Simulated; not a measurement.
Base system: GaSe (space group P6_3/mmc, No. 194; layered, stacked along the Cartesian z axis).

```cif
data_Ga4Se4
_chemical_formula_sum 'Ga4 Se4'
_space_group_name_H-M_alt 'P 1'
_space_group_IT_number 1
_cell_length_a 3.76945
_cell_length_b 3.76945
_cell_length_c 15.96132
_cell_angle_alpha 90.000
_cell_angle_beta 90.000
_cell_angle_gamma 120.000
loop_
_space_group_symop_operation_xyz
  'x, y, z'
loop_
_atom_site_label
_atom_site_type_symbol
_atom_site_fract_x
_atom_site_fract_y
_atom_site_fract_z
_atom_site_occupancy
Ga1 Ga 0.33333 0.66667 0.17345 1
Ga2 Ga 0.66667 0.33333 0.67345 1
Ga3 Ga 0.66667 0.33333 0.82655 1
Ga4 Ga 0.33333 0.66667 0.32655 1
Se1 Se 0.33333 0.66667 0.59964 1
Se2 Se 0.66667 0.33333 0.09964 1
Se3 Se 0.66667 0.33333 0.40036 1
Se4 Se 0.33333 0.66667 0.90036 1
```

All numbers come from PBE-D3(BJ), PAW, 420 eV (no spin-orbit coupling).

Base values:

The gap between the host's bands is 0.87 eV.

Now apply this change: hole doping at 1.0×10^22 cm⁻³ (1.96 per cell), with a uniform compensating background at fixed cell and a 300 K Fermi–Dirac width.

Question: What happens to the Fermi level from band edge, gap between the host's bands and largest internal atomic displacement?

Answer: The Fermi level relative to the doped band's edge (positive inside the band; to 0.05 eV) is +1.40 eV; the gap between the host's bands drops by 0.161 eV, from 0.87 eV to 0.70 eV; the largest internal atomic displacement amounts to 0.078 Å.

Carriers are added with a uniform compensating background; total energy and stress of such cells depend on the potential's zero and are not compared; many-body gap narrowing is missing at this level. Whether these cells are dynamically stable was not tested.
